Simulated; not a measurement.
This concerns the formation energy of Mg2CuH3 (R3m) from the elements. Reaction: 2 Mg (hcp) + Cu (fcc) + 3/2 H2 (gas) → Mg2CuH3 (R3m). A negative value means that the right-hand side lies lower. The value is per atom of the solid.

Mg2CuH3 (R3m), 6 atoms in the cell; this is a structure built by hand that this text hasn't matched to a measured one; spin state with PBE: run without spin, k-point mesh 10×10×10 on the run's own vectors.
```xyz
6
Lattice="-4.0184 -2.2529 -0.0060 4.0184 -2.2529 0.0060 1.2591 2.2529 3.6942" Properties=species:S:1:pos:R:3 pbc="T T T"
Mg    -0.0367     0.0000     2.7357
Mg     1.4792    -2.2529     0.8447
Cu     1.2949    -2.2529     3.6558
H      1.2503     0.0000     0.9906
H      1.8533     1.0716     2.7465
H      1.8533    -1.0716     2.7465
```

Mg (hcp, P6₃/mmc), 2 atoms in the cell, k-point mesh 24×24×12 on the run's own vectors. Conventional cell: a = 3.195 Å, b = 3.195 Å, c = 5.197 Å, α = 90.00°, β = 90.00°, γ = 120.00°.

Cu (fcc, Fm-3m), 1 atom in the cell; spin state with PBE: run without spin, k-point mesh 28×28×28 on the run's own vectors. Conventional cell: a = b = c = 3.6298 Å, α = β = γ = 90.00°.

An isolated H2 molecule (singlet) in a box of 11 × 11 × 13 Å.

Plane-wave PAW calculations with the program, its default PAW set, cutoff 420 eV, 500 eV for r2SCAN. The structures are at rest with PBE; other levels are single points on them, but for the rows marked own geometry. HSE06 runs on coarser k-point meshes, mended by the PBE difference between the two meshes. Some cells are metallic or hold partly filled levels, where a hybrid on a coarse mesh is less sure. Neutral cells; Fermi-Dirac smearing of at most 0.10 eV in the solids, energies taken to zero width. The lattices are those relaxed with PBE, so at other levels the solids can be strained, which adds to the spread. A dispersion term (D3(BJ), or D4 for r2SCAN) was computed beside these levels and is taken off wherever the name lacks it. Static lattices, no vibrational contributions. No structure search was made; lower ones may exist.

Levels: PBE, PBEsol, RPBE, r2SCAN, HSE06, r2SCAN (own geometry).

Do the levels agree on the sign?

too close to call: PBE (-0.01), HSE06 (-0.01); downhill: PBEsol (-0.06), r2SCAN (-0.04), r2SCAN (own geometry) (-0.04); uphill: RPBE (0.06) (values in eV/atom; within 0.02 eV/atom of zero counts as too close to call). The levels shown span 0.12 eV/atom, from PBEsol (-0.06) to RPBE (0.06). They disagree on the sign.
